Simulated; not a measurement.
Surface energy of the (10-12) surface of hcp Y in its 1x1 cell, outermost plane spacing 1.41 Å in the ideal cut, worked from total energies, which count from the potentials' own zero.

All values below come from PBEsol, at the PBE geometry (plane waves to 420 eV, PAW).

Set-up: 10 atoms, 9.9 Å thick at the start (thin: gaps and levels are the slab's own); mesh 10x5x1; 0.1 eV smearing; dipole correction on; single point; on the structure that PBE left under its start's symmetry; no spin, no spin-orbit, no U.

| quantity | value |
|---|---|
| slab, Y10 | -37946.1073 eV |
| bulk cell, Y2, on the slab's in-plane mesh | -7590.1266 eV |
| area of one face | 31.112 Å² |

Question: What surface energy follows, as the mean over the slab's two faces?

Answer: the slab holds N = 5 bulk cells, so E(slab) − N·E(bulk) = 4.526 eV. Divided by 2A = 62.22 Å² this is 72.7 meV/Å², and with 1 eV/Å² = 16.02 J/m², γ = 1.17 J/m².
